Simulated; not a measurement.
**Thickness series in hypothetical CsCl type MoP**

Start from MoP in the CsCl type structure (space group Pm-3m, No. 221; a hypothetical phase, not in the database extracts checked).

```
MoP
1.0
    2.97453     0.00000     0.00000
    0.00000     2.97453     0.00000
    0.00000     0.00000     2.97453
Mo P
1 1
Direct
  0.00000   0.00000   0.00000
  0.50000   0.50000   0.50000
```

Cartesian axes are those of the cell as printed.

Free-standing slabs (2 atom(s) a layer) normal to [110] with 15 Å of vacuum; in-plane cell held at bulk.

Calculations: PBEsol (PAW, without spin-orbit coupling).

Notes on the quantities. excess energy per area of both faces: slab less bulk energy over the cell's area: twice a surface energy; uncertain by up to 0.2 J/m²; layer's space group: with vacuum.

| change | excess energy per area of both faces | layer's space group | thickness between the outermost nuclei |
|---|---|---|---|
| 1 layer | – | Pmmm (No. 47) | – |
| 2 layers | 2.80 J/m² | Pmma (No. 51) | 2.32 Å |
| 3 layers | 3.3 J/m² | Pmmm (No. 47) | 4.26 Å |
| 4 layers | 3.2 J/m² | Pmma (No. 51) | 6.39 Å |
| 5 layers | 3.3 J/m² | Pmmm (No. 47) | 8.48 Å |
| 6 layers | 3.2 J/m² | Pmma (No. 51) | 10.59 Å |
| 7 layers | 3.3 J/m² | Pmmm (No. 47) | 12.70 Å |

Slab and bulk use different k-meshes, which limits the precision of the excess energy. Stability against distortions was not tested. The final runs are not spin-polarised. An odd electron count without spin: MoP. MoP has a high density of states at the Fermi level and may be magnetic at this level.
